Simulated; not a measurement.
SiC (P6_3mc), the program with PBEsol with spin-orbit coupling, rigid bands. Band gap 2.12 eV, N_c = 1.05e19 cm⁻³ and N_v = 6.68e19 cm⁻³ at 300 K, conductivity masses along x (a = (3.08, 0.00, 0.00) Å; b = (-1.54, 2.66, 0.00) Å; c = (0.00, 0.00, 5.05) Å) of 0.434 mₑ (electrons) and 1.20 mₑ (holes). Take k_BT = 0.02585 eV.

Problem. Find the intrinsic carrier density and the intrinsic Fermi level.

Solution. n_i = √(N_c N_v) exp(−E_g/2k_BT) = 2.65e19 × exp(−41.00) = 4.1e1 cm⁻³. The level lies (k_BT/2) ln(N_v/N_c) = 24 meV from mid-gap (positive towards the conduction band). Each 0.1 eV added to the gap lowers n_i by a factor of 6.9.

Problem. A film of it is 3 nm thick, with its normal along the direction named. Estimate the confinement energies in an infinite well.

Solution. ħ²π²/(2m t²) = 0.376 eV·nm²/(m/mₑ × t²) gives 96.3 meV for electrons and 34.8 meV for holes, so the gap would widen to about 2.25 eV. Finite barriers and nonparabolic bands lower this, and with several valleys or bands the heaviest mass along the normal sets the lowest level, not this average.

Problem. What built-in voltage has an abrupt junction with N_A = 1e17 and N_D = 1e18 cm⁻³, all dopants ionised?

Solution. V_bi = E_g/e − (k_BT/e) ln(N_c N_v/(N_A N_D)) = 2.12 − 0.02585 × 8.86 = 1.89 V, for the computed gap.

Rigid bands with the computed gap; masses take one relaxation time for all states.
